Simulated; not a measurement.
**Gd, magnetic orders**

Take Gd in the hcp (Mg type) structure (space group P6_3/mmc, No. 194; a = 3.648 Å, c = 5.834 Å; ferromagnetic) as the base.

Each order is relaxed in cell and atoms; arrows give the starting signs on the magnetic atoms.

Method: PBE, PAW, cutoff 420 eV, spin-orbit coupling left out, earlier PAW set.

Notes on the quantities. energy relative to the base: σ→0; to 0.01 eV only: unlike meshes or grids; space group: of the atoms, moments ignored.

| change | energy relative to the base | volume per atom | space group |
|---|---|---|---|
| base | 0.00 eV/atom | 33.62 Å³ | P6_3/mmc (No. 194) |
| ↑↓ start, q = (0, 0, 0), 2 atoms | -0.01 eV/atom | 32.91 Å³ | P6_3/mmc (No. 194) |
| ↑↓↑↓ start, q = (0, 1/2, 0), 4 atoms | 0.00 eV/atom | 33.08 Å³ | Cmcm (No. 63) |
| non-magnetic | +7.38 eV/atom | 27.70 Å³ | P6_3/mmc (No. 194) |

The magnetic state is the one reached from the starting moments; the real material's order can differ, and small cells can't hold many antiferromagnetic ones. The state of the 4f shell was not checked for lower solutions. Whether these cells are dynamically stable was not tested. Spin-polarised in the final run: ↑↓ start, q = (0, 0, 0), 2 atoms, base and ↑↓↑↓ start, q = (0, 1/2, 0), 4 atoms; the other runs are not.
